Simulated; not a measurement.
```
CELL_PARAMETERS angstrom
      4.05806     0.00000     0.00000
     -2.02903     3.51439     0.00000
      0.00000     0.00000    59.82877
ATOMIC_POSITIONS crystal
  Ga 0.00000 0.00000 0.00000
  As 0.00000 0.00000 0.04179
  Ga 0.66667 0.33333 0.05572
  As 0.66667 0.33333 0.09726
  Ga 0.33333 0.66667 0.11114
  As 0.33333 0.66667 0.15271
  Ga 0.00000 0.00000 0.16660
  As 0.00000 0.00000 0.20815
  Ga 0.66667 0.33333 0.22214
  As 0.66667 0.33333 0.26393
  Ga 0.00000 0.00000 0.27785
  As 0.00000 0.00000 0.31936
  Ga 0.33333 0.66667 0.33334
  As 0.33333 0.66667 0.37513
  Ga 0.00000 0.00000 0.38905
  As 0.00000 0.00000 0.43059
  Ga 0.66667 0.33333 0.44448
  As 0.66667 0.33333 0.48605
  Ga 0.33333 0.66667 0.49994
  As 0.33333 0.66667 0.54148
  Ga 0.00000 0.00000 0.55548
  As 0.00000 0.00000 0.59727
  Ga 0.33333 0.66667 0.61118
  As 0.33333 0.66667 0.65269
  Ga 0.66667 0.33333 0.66667
  As 0.66667 0.33333 0.70846
  Ga 0.33333 0.66667 0.72239
  As 0.33333 0.66667 0.76392
  Ga 0.00000 0.00000 0.77781
  As 0.00000 0.00000 0.81938
  Ga 0.66667 0.33333 0.83327
  As 0.66667 0.33333 0.87482
  Ga 0.33333 0.66667 0.88881
  As 0.33333 0.66667 0.93060
  Ga 0.66667 0.33333 0.94452
  As 0.66667 0.33333 0.98602
```

Calculation: PBE (plane waves to 420 eV, PAW). No spin–orbit coupling; PBE gaps are too small against experiment. Its k-point mesh 12×12×1, Fermi–Dirac width 0.01 eV.

**Question.** Which polytype is this, and how does it compare with the cubic form?

**Answer.** GaAs 18R (hccchc), stacking ACBACABACBABCBACBC, hexagonality 33 %, space group R3m (a stacking that need not occur in nature); +3.8 meV/atom against 3C, layer spacing over a = 0.8191 (ideal 0.8165).
